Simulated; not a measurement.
The parent structure is ZnCu₂SnS₄ (space group I-4, No. 82; a = 5.4141 Å, c = 10.8216 Å).

Structures relaxed with r2SCAN (PAW, no SOC).

Base:

Simulated powder pattern, Cu Kα1, λ = 1.54056 Å (kinematic, ideal powder, no thermal factors, no anomalous dispersion; the 14 strongest lines at most, above 2 %, up to 2θ = 90°):

```
2θ (°)  I/Imax (%)    hkl
------  ----------  -----
18.31          4.2  (101)
28.54          100  (112)
33.06           10  (200)
33.08          5.2  (004)
47.47           58  (204)
56.31           27  (132)
56.34           14  (116)
59.07          4.1  (224)
69.37          5.8  (400)
76.66          5.2  (332)
76.68           10  (316)
79.03          3.3  (420)
88.38           12  (244)
88.42          6.0  (228)
```

Perturbation: every lattice vector is stretched by 0.53 %, atoms relaxed at fixed cell.

Question: Where do the lines fall after the change?

Answer: 
Simulated powder pattern, Cu Kα1, λ = 1.54056 Å (kinematic, ideal powder, no thermal factors, no anomalous dispersion; the 14 strongest lines at most, above 2 %, up to 2θ = 90°):

| 2θ (°) | I/Imax (%) | hkl |
|---|---|---|
| 18.21 | 4.2 | (101) |
| 28.38 | 100 | (112) |
| 32.88 | 10 | (200) |
| 32.90 | 5.2 | (004) |
| 47.20 | 58 | (204) |
| 55.99 | 27 | (132) |
| 56.02 | 14 | (116) |
| 58.73 | 4.1 | (224) |
| 68.96 | 5.8 | (400) |
| 76.18 | 5.2 | (332) |
| 76.20 | 10 | (316) |
| 78.54 | 3.3 | (420) |
| 87.80 | 12 | (244) |
| 87.83 | 6.1 | (228) |

The indices refer to the base's conventional cell; one index is shown for lines that coincide.

The cells carry an imposed strain or load. No phonon test of stability was made. All final runs are without spin polarisation.
